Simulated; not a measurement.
The parent structure is InAs in the zinc blende structure (space group F-43m, No. 216; a = 6.087 Å). Axes: x, y, z lie along the cube axes.

One thing is altered: the symmetric strain tensor [0.0182 -0.0069 -0.0128; -0.0069 -0.0022 -0.0046; -0.0128 -0.0046 -0.0076]; the atoms relax in the strained cell.

Levels (PAW): PBEsol (420 eV, spin-orbit coupling left out); r2SCAN (500 eV, no spin-orbit coupling); HSE06 (420 eV, no SOC).

One geometry, relaxed with PBEsol, under each level:

```
level   band gap  pressure
------  --------  --------
PBEsol      zero  -0.4 GPa
r2SCAN   0.07 eV   0.2 GPa
HSE06          ?         –
```

**Question.** Give the withheld HSE06 results.

**Answer.** 
- HSE06, band gap: 0.27 eV

Single points use the geometry relaxed with PBEsol. Their cutoffs differ, which shifts pressures a little. The hybrid gap comes from the SCF mesh plus the semilocal run's edge points and a few special points and is an upper bound. Whether these cells are dynamically stable was not tested. The final runs are not spin-polarised. Gaps under 0.05 eV, about the width of the smearing, are given as zero. The zero or small gap of InAs can change with the level of theory.
